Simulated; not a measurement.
The (10-11) face of hexagonal (lonsdaleite) Ge can be cut between different planes. Symmetric, stoichiometric slabs relaxed in the 1x1 cell (30.7 Å²): top plane Ge, 1.43 Å over the next in the ideal cut; top plane Ge, 0.52 Å over the next in the ideal cut.

The numbers are results of PBE (plane waves to 420 eV, PAW), not measurements.

Q: Rank these by surface energy (lowest first), as PBE gives it.

A: the cut with an outer spacing of 1.43 Å (0.96 J/m²; one new Ge–Ge bond a cell on each face), the cut with an outer spacing of 0.52 Å (1.05 J/m²)
